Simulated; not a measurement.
Consider a periodic stack without vacuum, epsilon TaN (1 0 0) on alpha cristobalite (1 0 1) (film strained to the substrate, started from cuts of the bulks and a machine-learned relaxation; slabs O26Si12 and Ta18N18, which can lie off the formulas): substrate slab O26Si12, film Ta18N18, surface cells [[0, 1], [-1, 0]] and [[0, 3], [-1, 0]], film strained by -2.8 and -0.4 %, outermost planes O/O and NTa/NTa as cut, which need not be the usual terminations and can put a slab off its formula. Its start:

```xyz
74
Lattice="8.7291 0.0015 -0.1812 0.0002 5.0829 0.0528 2.4146 -0.1611 23.0936" Properties=species:S:1:pos:R:3 pbc="T T T"
O      2.9827     2.4807     0.5109
O      7.2359     2.9032     0.6295
Si     4.3149     4.4816     3.2206
Si     0.0491     1.0165     3.1951
Si     2.8538     2.0244     2.0950
Si     7.1990     3.4710     2.1609
O      5.6966     3.9421     2.5627
O      3.1575     3.3473     2.9971
O      0.5756     0.7205     4.7040
O      3.8955     0.8271     2.4853
O      8.2170     4.7193     2.4142
O      4.4946     4.7273     4.8158
O      7.6435     2.1923     3.0902
O      1.3097     1.5314     2.2838
Si     1.6994     3.6714     7.4804
Si     6.1888     1.6669     7.1625
Si     9.0887     1.1198     6.0904
Si     4.6056     4.2236     6.3588
O      3.1551     4.2517     7.0777
O     10.1296     2.3166     6.4548
O      6.4256     2.1552     8.6957
O      0.6077    -0.2303     7.1516
O      5.5801     5.2385     7.1781
O      1.6404     3.2664     9.0518
O      5.1815     2.7010     6.4096
O      7.5897     1.6721     6.3445
Si     8.0700     4.5137    11.4570
Si     3.7569     0.8989    11.3819
Si     6.6370     1.8923    10.2913
Si     2.1467     3.5287    10.5694
O      9.6250     4.0212    11.3254
O      7.0651     3.3108    10.9833
O      3.7703     0.3337    12.9150
O      7.8035     0.7552    10.4725
O      3.2730     4.7062    10.5291
O      7.8922     4.9622    13.0345
O      2.7190     2.1405    11.1931
O      5.2394     1.3631    10.9206
Ta     5.1797     1.8886    16.0470
Ta     8.1262     1.8541    16.0460
Ta     2.3185     1.8993    16.0890
Ta     6.6633     4.2072    14.5921
Ta     9.4849     4.2344    14.4968
Ta     3.7280     4.3483    14.6013
Ta     6.6957     4.3990    17.5765
Ta     9.6104     4.4014    17.5130
Ta     3.7823     4.4043    17.6220
N      5.2465     2.8409    17.8648
N      8.1646     2.8453    17.8395
N      2.3350     2.8354    17.9214
N      5.1809     2.9178    14.3152
N      8.0986     2.7777    14.3448
N      2.2378     2.9525    14.3740
N      5.2222     4.9424    16.0499
N      8.1183     4.9182    16.0156
N      2.2788     4.9493    16.0979
Ta     5.3070     4.3469    20.6133
Ta     8.2392     4.3883    20.6262
Ta     2.3700     4.3783    20.7351
Ta     6.7324     1.8424    19.0920
Ta     9.6405     1.8467    19.0395
Ta     3.8143     1.8411    19.1348
Ta     6.7467     1.6081    22.0806
Ta     9.7042     1.7232    22.0735
Ta     3.9102     1.5839    22.1207
N      5.3410     0.1551    22.2817
N      8.2326     0.3128    22.3209
N      2.4321     0.2892    22.4298
N      5.2650     0.2933    18.7913
N      8.1828     0.2875    18.7679
N      2.3562     0.2833    18.8781
N      5.2960     2.3264    20.6513
N      8.2057     2.3566    20.6374
N      2.4073     2.3479    20.7394
```

The start was prepared with a machine-learned potential and nine earlier steps of this relaxation, and the result is one local minimum, with the in-plane cell held and forces under 0.04 eV/Å; the film can end far from its bulk form.

Computed with PBE (plane waves to 420 eV, PAW). Spin–orbit coupling is left out; the runs are not spin-polarised; PBE gaps are too small against experiment. Its k-point mesh 3×5×1, Fermi–Dirac width 0.05 eV.

Predict the relaxed interface.

period: 23.04 Å
heights between the nearest atoms of the two slabs at the two interfaces: 1.20 and 1.20 Å
O–Ta contacts across the interfaces within 1.22 times the sum of covalent radii: 6, mean 2.11 Å
Si–Ta contacts across the interfaces within 1.22 times the sum of covalent radii: 2, mean 3.33 Å
